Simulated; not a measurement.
Consider YN in the rock salt structure (space group Fm-3m, No. 225; a = 4.906 Å). Axes: x, y, z lie along the cube axes.

Method: DFT with PBE, PAW potentials and a 420 eV plane-wave cutoff, no SOC.

Before the change:

- Valence-band top at Γ: 0.00, 0.00, 0.00 eV
- Smallest direct gap: 0.61 eV

Perturbation: a pure shear with ε_xy = ε_yx = 0.0114, atoms relaxed at fixed cell.

Problem. What does the calculation give for the valence-band top at Γ after the change?

Solution. The valence-band top at Γ (three highest levels, from the VBM) becomes 0.00, -0.05, -0.10 eV (base: 0.00, 0.00, 0.00 eV).

Problem. What does the calculation give for the energy relative to the base after the change?

Solution. The energy goes up by 3.0 meV/atom.

Problem. Predict the new smallest direct gap.

Solution. The smallest direct gap shrinks by 0.07 eV, from 0.61 eV to 0.54 eV.

The cells carry an imposed strain or load. No phonon test of stability was made. A zero or small gap of YN can be the functional's error rather than a property of the material.
